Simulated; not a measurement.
Step 1 of the relaxation of Cl on the O site in alpha quartz, charge −1: positions (Å) and forces (eV/Å). Calculation: PBE, PAW (plane waves to 420 eV). Γ-point k-points, no spin polarisation. The relaxation began from the geometry relaxed at the charge before, with small random moves.

```
243
Lattice="15.0634 0.0000 0.0000 -7.5317 13.0453 0.0000 0.0000 0.0000 16.5285" Properties=species:S:1:pos:R:3:forces:R:3 pbc="T T T"
Si    -1.3698     1.8153     1.5694    0.3664    1.0538    0.6663
Si     2.3772     0.0607     3.6773   -0.4211    0.0704    0.0797
Si     1.2826     2.3007     0.0295    0.8236   -0.7200    0.3414
Cl    -2.0155     3.5051     2.5785   -0.8102   -0.8065   -0.8308
O      0.2000     1.8621     1.1646   -0.1604   -0.2053    0.0262
O      1.4523     1.1807     4.3842    0.0017    0.3634    0.6535
O      1.2052     3.8175     5.0576    0.7884    0.1040    1.0164
O      3.3421     0.7112     2.5472    0.2470    0.0562   -0.2462
O      2.7427     2.5695     0.7332   -0.5007   -0.0370   -0.3859
Si    -1.1683     2.0911     7.3267   -0.1490    0.2015   -0.4727
Si     2.4238    -0.0141     9.2260    0.0236   -0.1529   -0.1690
Si     1.4308     2.2987     5.6249   -0.4291    0.6884   -2.0878
O     -1.0906     3.2567     8.4596    0.0822    0.2027    0.2859
O      0.2877     1.8427     6.6627   -0.1527   -0.3610    0.6286
O      1.4539     1.1151     9.8663   -0.1465    0.1833    0.1595
O      0.7922     3.6414    10.3297   -0.1709    0.1274   -0.0925
O      3.4941     0.6338     8.1859   -0.0120   -0.1649    0.1429
O      2.8911     2.3607     6.2824    0.5734   -0.1804    0.4165
Si    -1.2207     2.0386    12.8547   -0.2260    0.2134    0.1188
Si     2.3920    -0.0006    14.7064   -0.3442    0.0126    0.4999
Si     1.2807     2.2576    11.0199    0.1138   -0.0145   -0.1179
O     -1.0815     3.2008    13.9905    0.0691   -0.0149   -0.0915
O      0.2037     1.7515    12.1337    0.1203   -0.0622   -0.0317
O      1.4308     1.0840    15.4613    0.0901    0.0229   -0.0245
O      0.8291     3.6415    15.8070   -0.1902    0.5621   -0.3784
O      3.3063     0.7090    13.5754    0.1939    0.0958   -0.1885
O      2.7084     2.5512    11.7402    0.2144   -0.0759    0.2164
Si    -3.7589     6.5119     1.8478    0.0043    0.8932   -0.1161
Si     0.1520     4.2992     3.8537   -0.4190   -1.7088    0.1545
Si    -1.2169     6.5857     0.0224    0.1688    0.4063    0.3567
O     -3.5821     7.6704     2.9715   -0.0905    0.0795   -0.0238
O     -2.3609     6.2243     1.1131    0.4442   -0.2159   -0.2439
O     -0.8349     5.5213     4.4467   -0.1506    0.4569    0.2385
O     -1.6703     8.0151     4.8173   -0.2799    0.4871   -0.1287
O      0.9873     5.0077     2.6181    0.7683    1.0817   -0.7460
O      0.2107     6.8005     0.7646   -0.1838    0.1015   -0.3017
Si    -3.6927     6.4366     7.3268    0.4000   -0.3356   -0.4563
Si    -0.1347     4.3582     9.1880    0.2279   -0.2774   -0.3501
Si    -1.1412     6.6627     5.5449    0.4343   -0.4515   -0.4622
O     -3.5779     7.6122     8.4348    0.0282    0.3291    0.3047
O     -2.2495     6.1461     6.6222   -0.4909    0.0856    0.3951
O     -1.0789     5.4749     9.8869   -0.0896    0.0383    0.1256
O     -1.6789     8.0191    10.2872   -0.0641   -0.0381    0.0567
O      0.8375     5.0448     8.0741   -0.1270   -0.1522    0.2490
O      0.2477     7.0114     6.3232    0.0634    0.1181    0.2738
Si    -3.7060     6.4422    12.8637   -0.0211   -0.1981    0.0550
Si    -0.1468     4.3284    14.6977    0.0057   -0.0533   -0.0110
Si    -1.1992     6.6408    11.0109   -0.1253    0.1305    0.0773
O     -3.5773     7.5810    14.0144    0.0643    0.1570    0.0232
O     -2.2741     6.1779    12.1502    0.1895    0.0392   -0.1598
O     -1.1114     5.4065    15.4404    0.0158   -0.1995   -0.2471
O     -1.6357     7.9836    15.8157    0.1117   -0.0993   -0.0519
O      0.7751     5.0355    13.5502   -0.1180   -0.2174    0.1295
O      0.2312     6.9222    11.7333    0.0063   -0.0378   -0.0271
Si    -6.2494    10.8274     1.8341    0.1791    0.2187    0.1802
Si    -2.5901     8.7340     3.6805    0.2746   -0.3054    0.2137
Si    -3.7044    10.9809     0.0186    0.0911   -0.2446    0.0619
O     -6.1288    12.0037     2.9593    0.0972   -0.1275   -0.0917
O     -4.8094    10.5505     1.1268   -0.1572   -0.0519    0.0943
O     -3.5154     9.8766     4.3621   -0.1014    0.2009    0.0708
O     -4.2331    12.3972     4.8160    0.2865   -0.2400    0.1182
O     -1.6179     9.3798     2.5461    0.0334    0.0865   -0.0421
O     -2.2789    11.2462     0.7442    0.1597    0.0461    0.0776
Si    -6.1815    10.7694     7.3324    0.0798    0.0757    0.0970
Si    -2.6421     8.7190     9.1723    0.2606   -0.1377   -0.2214
Si    -3.6907    11.0280     5.4953    0.1922    0.0353   -0.0709
O     -6.0462    11.9421     8.4599    0.0500   -0.0647   -0.0024
O     -4.7509    10.5059     6.6109   -0.1195   -0.0678    0.1576
O     -3.6058     9.8017     9.9024   -0.1243    0.0054    0.0352
O     -4.2607    12.3289    10.4200    0.1159   -0.2421    0.1334
O     -1.7026     9.4495     8.0590   -0.0836   -0.0063    0.0757
O     -2.2584    11.3229     6.2232   -0.2116    0.0170   -0.1236
Si    -6.2382    10.7567    12.8813   -0.0426    0.1136   -0.0226
Si    -2.6008     8.6841    14.7154   -0.1887    0.0449    0.2042
Si    -3.7331    10.9290    11.0642   -0.2980    0.2727    0.0383
O     -6.0960    11.9271    14.0025    0.0184    0.0567    0.0424
O     -4.7966    10.4401    12.2038    0.1855   -0.0390   -0.1700
O     -3.5539     9.7813    15.4548    0.0676   -0.0772   -0.1948
O     -4.1615    12.3433    15.8063   -0.1025    0.2576   -0.2538
O     -1.6645     9.3818    13.5789   -0.0746   -0.1408    0.0137
O     -2.2901    11.2093    11.7453    0.0797    0.0208   -0.0070
Si     3.8287     2.0963     1.8436   -0.2505   -0.1014    0.2412
Si     7.4493     0.0042     3.6708    0.0222    0.0204    0.0047
Si     6.3319     2.2710    -0.0063    0.1267   -0.0869    0.1702
O      3.9680     3.2498     2.9754    0.2717    0.2158    0.1457
O      5.2655     1.8134     1.1332    0.0873   -0.0012   -0.1115
O      6.4849     1.1153     4.3742    0.0639   -0.1317   -0.0704
O      5.8346     3.6371     4.8445    0.2720   -0.2339    0.2747
O      8.3943     0.6956     2.5350   -0.1071   -0.2070    0.1599
O      7.7882     2.5220     0.6868   -0.2520    0.0538   -0.2319
Si     3.9547     1.9922     7.4327   -0.1879    0.2956   -0.0094
Si     7.4207     0.0501     9.1851    0.0787   -0.0163   -0.1643
Si     6.3876     2.2622     5.5238   -0.2239    0.1491    0.1181
O      4.0048     3.2209     8.5101   -0.0074   -0.1455   -0.0487
O      5.3992     1.7666     6.7320    0.3729   -0.0021   -0.1827
O      6.4653     1.1759     9.8692    0.0738   -0.1539   -0.0829
O      5.8417     3.7137    10.3580   -0.1057    0.2425   -0.1068
O      8.3961     0.7239     8.0578   -0.1872   -0.1641    0.2014
O      7.8535     2.5576     6.1662    0.0431   -0.0472    0.0971
Si     3.8031     2.0798    12.8606   -0.0623    0.0888   -0.2599
Si     7.4078    -0.0008    14.6779    0.0300   -0.1533    0.2677
Si     6.3160     2.3156    11.0216    0.0501   -0.0956    0.1231
O      3.9471     3.2486    13.9853    0.0820    0.0103   -0.0304
O      5.2349     1.7987    12.1274   -0.1550    0.0445    0.1091
O      6.4473     1.0991    15.3952    0.0185    0.0459   -0.0146
O      5.8580     3.6578    15.8239   -0.0754    0.0879   -0.1488
O      8.3337     0.6919    13.5389    0.0832    0.2003   -0.1689
O      7.7531     2.5757    11.7301   -0.0153   -0.0241    0.0168
Si     1.3442     6.4086     1.8680   -0.4733   -0.6751    0.6612
Si     4.9218     4.3499     3.7110   -0.4914   -0.0744   -0.3205
Si     3.8481     6.6408    -0.0137   -0.1910    0.2087    0.1920
O      1.4184     7.6114     2.9683    0.0314    0.2278    0.0257
O      2.7695     6.2186     1.1210    0.4336    0.0687   -0.3346
O      3.9756     5.4675     4.4087    0.0900   -0.0485   -0.0325
O      3.3310     8.0018     4.8075   -0.0774    0.2222   -0.1185
O      5.8721     5.0477     2.5847    0.0477    0.0463   -0.0556
O      5.2960     6.8800     0.6942   -0.2037    0.0475   -0.2143
Si     1.3276     6.4328     7.3898   -0.1980    0.1402   -0.2111
Si     4.8957     4.3831     9.2040   -0.0203   -0.2278    0.0897
Si     3.8254     6.6340     5.5260   -0.3859   -0.0815    0.1060
O      1.4801     7.5594     8.5562    0.0770    0.1382    0.1494
O      2.7534     6.1754     6.6682    0.3708    0.0161   -0.1366
O      3.9024     5.4781     9.8766   -0.0173    0.1927    0.1835
O      3.3344     8.0432    10.3730    0.0376    0.1103    0.0501
O      5.8391     5.0786     8.0816    0.1309    0.0122   -0.0499
O      5.2569     6.9277     6.2321    0.3614   -0.0638    0.2720
Si     1.2869     6.4086    12.8633    0.0167    0.2560    0.0837
Si     4.9115     4.3548    14.6916   -0.1287   -0.1145    0.2070
Si     3.7994     6.6330    11.0337   -0.0941   -0.1672   -0.2531
O      1.4106     7.5410    14.0363    0.0447   -0.0376   -0.1557
O      2.7291     6.1427    12.1577   -0.0093    0.0009    0.0720
O      3.9535     5.4646    15.3971    0.1148   -0.1634   -0.1674
O      3.3902     8.0243    15.7778    0.0438   -0.0314   -0.0556
O      5.8671     5.0367    13.5685    0.0765    0.0727   -0.1122
O      5.2558     6.8593    11.7075    0.0949    0.0151    0.0842
Si    -1.1652    10.7634     1.8328    0.0079   -0.0778   -0.1787
Si     2.3765     8.7037     3.6818    0.1172   -0.3188   -0.0302
Si     1.3359    10.9694    -0.0351   -0.0918    0.0526    0.1475
O     -1.0165    11.9250     2.9619    0.0566    0.1112    0.0628
O      0.2473    10.4838     1.0705   -0.1340    0.0096    0.1082
O      1.4490     9.8292     4.3905   -0.0757    0.1744    0.1473
O      0.8644    12.3745     4.8122   -0.0211    0.1085   -0.0313
O      3.3200     9.3734     2.5341    0.1043    0.1094   -0.0555
O      2.7527    11.2460     0.7070    0.1064    0.0426   -0.0379
Si    -1.2016    10.8257     7.3528    0.1367   -0.3066   -0.2564
Si     2.3990     8.7173     9.2203   -0.2727   -0.2134   -0.1120
Si     1.3301    10.9909     5.5270   -0.1352   -0.1951   -0.1012
O     -1.0602    11.9794     8.4794    0.0792    0.3079    0.2822
O      0.2387    10.5356     6.6474   -0.0334    0.0502    0.0461
O      1.3921     9.8276     9.8660    0.1451   -0.1433   -0.1399
O      0.8190    12.3841    10.3239   -0.1366    0.2703   -0.1321
O      3.3507     9.3944     8.0875    0.0118    0.0137    0.0692
O      2.7663    11.2366     6.2415    0.0476    0.0550    0.0593
Si    -1.2010    10.7582    12.8634    0.2679    0.0954    0.0013
Si     2.4078     8.6722    14.6477   -0.0395   -0.0058    0.2567
Si     1.2928    10.9901    10.9954    0.0575   -0.1899    0.1751
O     -1.0858    11.9258    13.9919    0.0367    0.0380   -0.0327
O      0.2457    10.5139    12.1482   -0.2115    0.0513    0.0846
O      1.4967     9.8291    15.3498    0.1228   -0.2173   -0.2465
O      0.8390    12.3525    15.8039   -0.1427    0.2003   -0.2244
O      3.3121     9.2767    13.4328   -0.0162   -0.0107   -0.0170
O      2.7601    11.2065    11.6596   -0.0698    0.0993   -0.0879
Si     8.8714     2.0549     1.7980    0.3741    0.1951    0.1000
Si    12.4591    -0.0614     3.6792   -1.1460    0.4678   -0.1565
Si    11.2699     2.0701    -0.2049   -0.3456    0.3223    0.0285
O      9.0147     3.2346     2.9183   -0.0719   -0.1501   -0.1460
O     10.3056     1.7612     1.0660   -0.2955   -0.0943    0.1038
O     11.5338     1.0979     4.3727    0.0055   -0.5757   -0.5083
O     10.8862     3.6532     4.8165   -0.8967    0.5674   -0.8122
O     13.4105     0.5212     2.5013    0.1636    0.2004   -0.5246
O     12.8277     2.0001     0.2167    0.3696   -0.3508   -0.1008
Si     8.8909     2.0920     7.3383    0.1627    0.1016   -0.2169
Si    12.4538     0.0304     9.1713    0.1368   -0.0062   -0.0306
Si    11.3745     2.2528     5.4866    1.2324    0.7899    0.1608
O      8.9921     3.2699     8.4601   -0.0771   -0.1183   -0.0821
O     10.3431     1.8093     6.6495   -0.4670   -0.2008    0.4189
O     11.4918     1.1434     9.8637   -0.0151   -0.1598   -0.1359
O     10.8700     3.6769    10.3223   -0.0938    0.0959   -0.1145
O     13.3981     0.7098     8.0311   -0.0968   -0.2182    0.2180
O     12.8610     2.5381     6.1504   -0.6383   -0.1873    0.0876
Si     8.8335     2.0801    12.8400   -0.0834   -0.1600    0.0845
Si    12.3370    -0.0928    14.6239    0.1623    0.4373   -0.0174
Si    11.3484     2.2838    11.0067   -0.0920    0.1559    0.0862
O      8.9677     3.2440    13.9665   -0.0271    0.0732    0.0159
O     10.2554     1.7970    12.1124    0.0495   -0.0463   -0.0194
O     11.1676     0.9201    15.1749    0.0903   -0.1946   -0.1016
O     10.9215     3.5436    15.7297   -0.0598    0.0333   -0.0991
O     13.3130     0.6719    13.5519   -0.1524   -0.2751    0.2120
O     12.7721     2.5461    11.7352    0.1245    0.0082    0.0494
Si     6.3411     6.4146     1.8410    0.3504   -0.0675    0.1979
Si     9.8852     4.3649     3.6824    1.0426   -0.1591    0.3499
Si     8.8416     6.6178     0.0118   -0.0488   -0.0853   -0.0056
O      6.4764     7.6074     2.9444   -0.1166   -0.1138   -0.0886
O      7.7873     6.1187     1.1439   -0.2223   -0.0106    0.0827
O      8.8832     5.3991     4.4377    0.0338   -0.1856   -0.0761
O      8.3846     7.9936     4.7702   -0.0233   -0.0891    0.0131
O     10.7595     5.2149     2.5830   -0.7505   -1.2059    0.8507
O     10.2411     7.0030     0.7182    0.1038    0.0791   -0.0135
Si     6.3270     6.4530     7.3730   -0.0591    0.1673   -0.4052
Si     9.9379     4.3753     9.1777    0.0474    0.1281    0.2417
Si     8.8337     6.6118     5.5154    0.1090    0.3774   -0.0595
O      6.4529     7.6273     8.4901    0.1066    0.0811    0.1286
O      7.7769     6.2040     6.6754   -0.2552   -0.0686    0.2227
O      8.9721     5.4828     9.8900    0.0582    0.0729    0.1006
O      8.3671     8.0339    10.3170    0.0594   -0.1000    0.1404
O     10.8935     5.0688     8.0653   -0.0273   -0.0203    0.0191
O     10.2930     6.8734     6.1871   -0.1057   -0.0122   -0.0338
Si     6.3260     6.4225    12.8505   -0.0267   -0.1981   -0.1431
Si     9.9533     4.3284    14.6765    0.0469   -0.1512    0.0795
Si     8.8454     6.6497    11.0297    0.2287   -0.1142   -0.3591
O      6.4030     7.5951    13.9674   -0.0708    0.0565    0.0444
O      7.7776     6.1782    12.1544   -0.2097   -0.0134    0.1998
O      9.0426     5.4210    15.4529   -0.0456    0.0113   -0.0198
O      8.3063     7.9540    15.8005   -0.2609    0.2618   -0.2919
O     10.8794     5.0450    13.5501    0.0010    0.0876   -0.0758
O     10.2856     6.9191    11.7372   -0.1232    0.0522   -0.0617
Si     3.8094    10.7629     1.8484   -0.1721   -0.2035    0.1213
Si     7.4181     8.7095     3.6668    0.1961   -0.0719    0.0773
Si     6.2921    10.9853     0.0035    0.2076   -0.2657    0.2440
O      3.9023    11.9038     3.0029    0.1790    0.1629    0.1503
O      5.2606    10.5024     1.1691    0.0740    0.0166   -0.1110
O      6.4626     9.7910     4.4125   -0.0009   -0.1175   -0.0998
O      5.8448    12.3312     4.8094    0.5736   -0.5831    0.6641
O      8.3381     9.4484     2.5469   -0.0183   -0.0752    0.0219
O      7.7374    11.2899     0.7012   -0.2252    0.0015   -0.2358
Si     3.8356    10.7702     7.3758    0.1945   -0.0400   -0.2598
Si     7.4569     8.7200     9.1598   -0.3601    0.1257    0.0247
Si     6.3458    10.9568     5.5305   -0.0105    0.2291    0.0987
O      3.9767    11.9421     8.4898   -0.0350    0.0966    0.0997
O      5.2774    10.4954     6.6651   -0.1494   -0.0072    0.1032
O      6.5347     9.8973     9.8045    0.0785   -0.1465   -0.0208
O      5.8540    12.3985    10.3312    0.0030   -0.0013    0.0101
O      8.4191     9.3698     8.0281    0.1678    0.0796   -0.1412
O      7.7849    11.2433     6.2322   -0.1110   -0.0045   -0.1081
Si     3.8275    10.6600    12.7498   -0.0116   -0.0968    0.1252
Si     7.3581     8.6858    14.6914    0.2117   -0.0298    0.4596
Si     6.3585    10.9963    10.9879   -0.1653   -0.0281   -0.2475
O      3.9883    11.7619    13.9195   -0.1242   -0.1244   -0.0867
O      5.2623    10.4125    12.0405    0.0904   -0.0402   -0.0143
O      6.4279     9.8007    15.4206    0.0049   -0.0345   -0.0348
O      5.7405    12.3258    15.8096   -0.0911    0.2369   -0.1149
O      8.3093     9.3859    13.5803    0.0542    0.0592   -0.1381
O      7.7690    11.2562    11.7398    0.2041   -0.0090    0.1994
```

The cell's energy here lies 1.96 eV above the relaxed end, reached after 34 steps.
